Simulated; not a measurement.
# From total energies to the order of phases: HfO2 with one Y and one Nb

Cells of 16 cation and 32 anion sites of HfO2, atoms and cell relaxed at PBE from the phase named, static lattice at 0 K. Energies are per cation site over the monoclinic cell of the same make-up. Metal guests replace cations. Two guests sit on neighbouring sites. These are ordered model cells; other placings weren't searched. A relaxation keeps the symmetry of its start, so cells that end above P1 had no distortion open that lowers it, and may be saddles; none was kicked.

Plane-wave PAW runs of the program, PBE at 420 eV, r2SCAN at 500 eV on the PBE geometry, without spin–orbit coupling or a Hubbard term. No spin polarisation.

| phase | total energy of the cell, PBE (eV) | volume (Å³) | highest filled to lowest empty level, PBE (eV) | space group at the end |
|---|---|---|---|---|
| monoclinic | -246742.444 | 571.0 | 3.02 | P1 |
| polar orthorhombic | -246741.296 | 551.1 | 3.15 | P1 |
| antipolar orthorhombic | -246741.381 | 546.0 | 3.06 | P1 |
| tetragonal | -246740.422 | 550.7 | 3.54 | Cm |

Give each phase's energy per cation site against the monoclinic cell, and name the lowest of the phases shown.


- polar orthorhombic: (-246741.296 − (-246742.444)) eV / 16 = +72 meV
- antipolar orthorhombic: (-246741.381 − (-246742.444)) eV / 16 = +66 meV
- tetragonal: (-246740.422 − (-246742.444)) eV / 16 = +126 meV

The monoclinic cell is the lowest of those shown, at 0 K; surfaces, strain and heat, which films add, aren't in these numbers. On the same geometries r2SCAN gives +52 meV (polar orthorhombic), +41 meV (antipolar orthorhombic), +109 meV (tetragonal).
